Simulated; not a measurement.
Density of states of TiNi (Pm-3m) near the Fermi level, PBEsol, rigid bands run with an electronic-structure code.

(E − E_F (eV), states/eV/cell): (-1.95, 4.24); (-1.85, 3.81); (-1.75, 1.64); (-1.65, 1.24); (-1.55, 1.00); (-1.45, 0.82); (-1.35, 0.70); (-1.25, 0.61); (-1.15, 0.72); (-1.05, 0.86); (-0.95, 1.19); (-0.85, 1.76); (-0.75, 1.86); (-0.65, 1.87); (-0.55, 1.84); (-0.45, 1.90); (-0.35, 2.03); (-0.25, 2.20); (-0.15, 2.43); (-0.05, 2.71); (0.05, 2.70); (0.15, 3.04); (0.25, 3.53); (0.35, 3.77); (0.45, 4.57); (0.55, 2.63); (0.65, 1.61); (0.75, 2.30); (0.85, 3.21); (0.95, 3.38); (1.05, 2.23); (1.15, 1.98); (1.25, 2.05); (1.35, 2.09); (1.45, 2.52); (1.55, 1.89); (1.65, 1.66); (1.75, 1.56); (1.85, 1.55)

Task: With 2 atoms a cell, what bare Sommerfeld coefficient γ = (π²/3) k_B² N(E_F) follows?

Result: N(E_F) ≈ 2.7 states/eV a cell at 300 K, so γ ≈ 3.2 mJ/(mol of atoms·K²), before electron-phonon enhancement.

Task: How far does the Fermi level move in a rigid band for 0.1 electron a cell added or removed?

Result: 37 meV and -37 meV.

A metal at this level (no band gap); rigid bands, thermally averaged at 300 K, both spins. Spin-orbit coupling is left out. Geometry: cell and atoms relaxed with PBEsol.

This is the cubic B2 phase (austenite), the high-temperature form of TiNi, which turns into monoclinic martensite on cooling. Run without spin polarization.
